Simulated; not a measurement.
A structure of wurtzite CdS, (0001) cell, strained to CdSe +2.0% (held in plane at the lattice of CdSe strained by +2 %) off equilibrium:

```
CELL_PARAMETERS angstrom
      4.47046     0.00000     0.00000
     -2.23523     3.87153     0.00000
      0.00000     0.00000     6.53118
ATOMIC_POSITIONS crystal
  Cd 0.33333 0.66667 0.00000
  S  0.33333 0.66667 0.37600
  Cd 0.66667 0.33333 0.50000
  S  0.66667 0.33333 0.87600
```

Computed with PBE (plane waves to 420 eV, PAW). No spin–orbit coupling. Its k-point mesh 9×9×5, Fermi–Dirac width 0.01 eV.

Problem. What forces act on the atoms (eV/Å, in the order given), and what is the pressure?

Solution. 
```csv
atom,Fx,Fy,Fz
Cd1,0.000,0.000,-0.667
S2,0.000,0.000,0.667
Cd3,0.000,0.000,-0.667
S4,0.000,0.000,0.667
```

Pressure: -2.65 GPa.
